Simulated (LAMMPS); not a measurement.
System: a symmetric tilt boundary about [1-10] in Al (fcc), boundary plane (331) of one grain on (-3-31) of the other.

Model: classical force field (static), pair style eam, file Al_jnp.eam, run in LAMMPS.

```
Item                                                                   Value
------------------------------------  --------------------------------------
boundary energy (lowest found)                                    0.483 J/m²
excess volume                                                         0.14 Å
Σ                                                                         19
rotation about the axis                                              153.5 °
disorientation (full cubic symmetry)                                 26.53 °
largest excess energy of an atom                                     0.20 eV
lattice constant at 0 K                                              3.988 Å
cost                                  about 50 core-seconds (a rough figure)
```

Potential: file Al_jnp.eam of the LAMMPS distribution; its header cites Jacobsen, Norskov and Puska, Phys Rev B, 35, 7423 (1987).

Caution: the lowest energy was reached by 1 of 61 starts, so a lower structure may have been missed.
